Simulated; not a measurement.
Band offset of CuCl/CuBr (001) on CuCl by the potential line-up, from a (001) superlattice of 6 double layers of CuCl and 6 of CuBr (both in the zinc blende type), in-plane lattice that of CuCl; the cell holds Cu12Cl6Br6. Offsets are the edge of CuBr less that of CuCl.

Calculation: PBE (plane waves to 420 eV, PAW). No spin–orbit coupling; PBE gaps are too small against experiment. Its k-point mesh 6×6×1, Fermi–Dirac width 0.01 eV.

```tsv
quantity (eV)	CuCl	CuBr
valence edge over the bulk's mean potential (PBE)	3.315	3.993
conduction edge over the same (PBE)	3.842	4.416
```

In the superlattice the mean electrostatic potential energy in CuBr lies -0.521 eV against that in CuCl (PBE).

Problem. Work out the offsets.

Solution. Valence: 3.993 − (3.315) + (-0.521) = +0.157 eV. Conduction: 4.416 − (3.842) + (-0.521) = +0.053 eV.
